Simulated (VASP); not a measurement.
## MgF2: transverse stress against strain

MgF2 (rutile, P4_2/mnm, 10.889 Å³/atom and stress up to 0.12 GPa in the relaxed cell, c along z) under a strain ε along c (axis z), the other axes held. PBEsol in VASP (plane waves, PAW), 600 eV, 8×8×10 Γ-centred mesh, Gaussian smearing 0.05 eV; ions are relaxed, or left where forces stay under 0.02 eV/Å, within the symmetry of each cell. Stress is positive for a compressed cell.

Here s stands for strain and y for stress xx.

```
strain (%)  stress xx (GPa)
----------  ---------------
-1.50                  0.90
-1.00                  0.56
0.00                  -0.10
0.50                  -0.42
1.00                  -0.73
1.50                  -1.03
3.00                      ?
```

Question: Fit y against s with a straight line, and predict the withheld value at s = 3.00.

Answer: Means: s 0.083333, y -0.137. About the means, the sum of products is -4.3267 and the sum of squares of s is 6.7083; the slope is their ratio. Least squares gives y = -0.083 - 0.6450·s. Residuals (row less fit): 0.015, -0.002, -0.017, -0.014, -0.002, 0.020; standard error 0.017 (degrees of freedom: 4). The slope gives the elastic constant C13 = 64.5 ± 0.7 GPa (± standard error of the fit, which holds the terms cut off). At the withheld row, y = -0.083 - 0.6450 × 3.0 = -2.018 GPa. The calculation gives -1.89 GPa, 0.128 GPa above the prediction (4.6 % of the range of y in the table). The row lies outside the fitted rows, so this is an extrapolation. From the scatter of the fitted rows alone, a prediction at this place has a standard error of 0.027 GPa, so the miss is 4.7 times that.

A polynomial of degree 2 through the 11 other runs of the series gives -1.88 there, so most of the miss is curvature that the fit leaves out. Rows are the converged runs of the series near zero and its far end, less any whose ions stayed unrelaxed beside relaxed ones; series whose fitted rows scatter by over a few per cent of the range, as at a crossing or softening among them, aren't shown in this form. Most that stay on the fit to the last digits aren't either.
